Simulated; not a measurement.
Start of a relaxation of In(P,Bi) alloy cell BiIn4P3 (zinc blende start), prepared with a machine-learned potential:

```
CELL_PARAMETERS angstrom
     -0.02083     6.15045     6.14878
      6.15045    -0.02083     6.14878
      6.12962     6.12962     0.00000
ATOMIC_POSITIONS crystal
  In 0.00539 0.00539 0.99461
  In 0.00539 0.00539 0.49461
  In 0.03436 0.48433 0.99065
  In 0.03436 0.48433 0.49065
  In 0.48433 0.03436 0.99065
  In 0.48433 0.03436 0.49065
  In 0.47366 0.47366 0.02634
  In 0.47366 0.47366 0.52634
  P  0.12052 0.12052 0.12948
  P  0.12052 0.12052 0.62948
  P  0.11310 0.63809 0.12440
  P  0.11310 0.63809 0.62440
  P  0.63809 0.11310 0.12440
  P  0.63809 0.11310 0.62440
  Bi 0.63054 0.63054 0.11946
  Bi 0.63054 0.63054 0.61946
```

These are PBE (plane waves to 420 eV, PAW) values and carry that method's errors. Scalar-relativistic, without spin–orbit coupling. Its k-point mesh 4×4×4, Fermi–Dirac width 0.01 eV.

Held fixed: nothing of the cell; free forces relaxed under 0.03 eV/Å.

Problem. What does it relax into, and how much energy is released?

Solution. The energy falls by 0.319 eV, and the end has space group Amm2, which the start had and the run cannot lower.

```
CELL_PARAMETERS angstrom
     -0.01745     6.17194     6.20528
      6.17194    -0.01745     6.20528
      6.15448     6.15448     0.00000
ATOMIC_POSITIONS crystal
  In 0.00211 0.00211 0.99789
  In 0.00211 0.00211 0.49789
  In 0.02407 0.49101 0.99246
  In 0.02407 0.49101 0.49246
  In 0.49101 0.02407 0.99246
  In 0.49101 0.02407 0.49246
  In 0.48140 0.48140 0.01860
  In 0.48140 0.48140 0.51860
  P  0.12572 0.12572 0.12428
  P  0.12572 0.12572 0.62428
  P  0.12280 0.62659 0.12530
  P  0.12280 0.62659 0.62530
  P  0.62659 0.12280 0.12530
  P  0.62659 0.12280 0.62530
  Bi 0.62630 0.62630 0.12370
  Bi 0.62630 0.62630 0.62370
```
